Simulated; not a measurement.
**Pt on a Ni site (surface) in a 3x3 cell of the 1x1 (111) surface of fcc Ni, ferromagnetic**

Computed with PBE (plane waves to 420 eV, PAW).

Slab: 36 atoms, 6.0 Å thick at the start (thin: gaps and levels are the slab's own); k 5x5x1, smearing 0.1 eV, dipole-corrected; 9 atoms held, the rest relaxed; symmetry of the start imposed; spin-polarised, no spin-orbit, no U.

- formation energy against fcc Ni, ferromagnetic, fcc Pt = -57 kJ/mol
- work function of the top face = 5.17 eV
- change of the work function = 0.091 eV
- change of the step from the bottom to the top vacuum level, against the clean slab = 0.094 eV
- energy released by relaxation = 0.17 eV
- magnetic moment of the cell = 23.89 μB
- largest move of an atom (the Pt, outwards) = 0.14 Å
